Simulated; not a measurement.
The reference is Bi2Te3 in the Bi2Te3 type structure (space group R-3m, No. 166; a = 4.387 Å, c = 30.286 Å (hexagonal axes)).

The other end (x = 1) is Bi$_{2}$Se$_{3}$ (space group R-3m, No. 166): 28.21 Å³/atom, gap 0.16 eV.

The values are results of an electronic-structure code, PBE-D3(BJ), PAW, cutoff 420 eV, no spin-orbit coupling, not measurements.

Se replaces a fraction x of Te; each row is one arrangement (x, atoms in the cell, starting space group or random), fully relaxed.

One change was made to it. Results:

| quantity | base | after |
|---|---|---|
| band gap | 0.26 eV | 0.14 eV |
| volume per atom | 33.65 Å³ | 32.72 Å³ |

### Question
Which change produced these results?
A. x(Se) = 0.167, 10 atoms, P2/m
B. x(Se) = 0.667, 10 atoms, P2/m
C. x(Se) = 0.333, 5 atoms, R3m

### Answer
A, x(Se) = 0.167, 10 atoms, P2/m. For comparison, the band gap in the other runs: x(Se) = 0.667, 10 atoms, P2/m gives zero; x(Se) = 0.333, 5 atoms, R3m gives 0.38 eV.

Each cell is one ordered arrangement of few atoms, which overstates ordering effects compared with a random alloy. Spin-orbit coupling, missing from the scalar runs, can matter with Bi and Te. No phonon test of stability was made. The final runs are not spin-polarised. Gaps under 0.05 eV, about the width of the smearing, are given as zero. A zero or small gap of Bi4Te5Se, Bi2Te3, Bi2Se3 and Bi2TeSe2 can be the functional's error rather than a property of the material.
